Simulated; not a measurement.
Base system: AlP in the zinc blende structure (space group F-43m, No. 216).

```yaml
crystal:
  lattice:
    - [0.00000, 2.73931, 2.73931]
    - [2.73931, 0.00000, 2.73931]
    - [2.73931, 2.73931, 0.00000]
  atoms:
    - { symbol: P, position: [0.25000, 0.25000, 0.25000] }
    - { symbol: Al, position: [0.00000, 0.00000, 0.00000] }
```

Cartesian axes are those of the cell as printed.

All numbers come from r2SCAN, spin-orbit coupling left out.

For the base:

| Property | Value |
|---|---|
| Valley order | X along ⟨100⟩ 1.93 eV; L along ⟨111⟩ 3.28 eV |
| Valence-band top at Γ | 0.00, 0.00, 0.00 eV |
| Smallest direct gap | 3.91 eV |

Perturbation: the symmetric strain tensor [-0.0122 0.0057 0.0013; 0.0057 -0.0110 0.0041; 0.0013 0.0041 -0.0101], atoms relaxed at fixed cell.

Question: Estimate the effect on the valley order.

Answer: The valley order (the lowest conduction-band minima on the path, energy above the VBM, named in the base's zone) goes from X along ⟨100⟩ 1.93 eV; L along ⟨111⟩ 3.28 eV to X along [100] 1.79 eV; X along [001] 1.80 eV; X along [010] 1.80 eV; L along [1-11] 3.27 eV.

Question: Predict the new valence-band top at Γ.

Answer: The valence-band top at Γ (three highest levels, from the VBM) becomes 0.00, -0.05, -0.13 eV (base: 0.00, 0.00, 0.00 eV).

Question: What happens to the smallest direct gap?

Answer: The smallest direct gap goes up by 0.106 eV, from 3.91 eV to 4.01 eV.

No phonon test of stability was made.
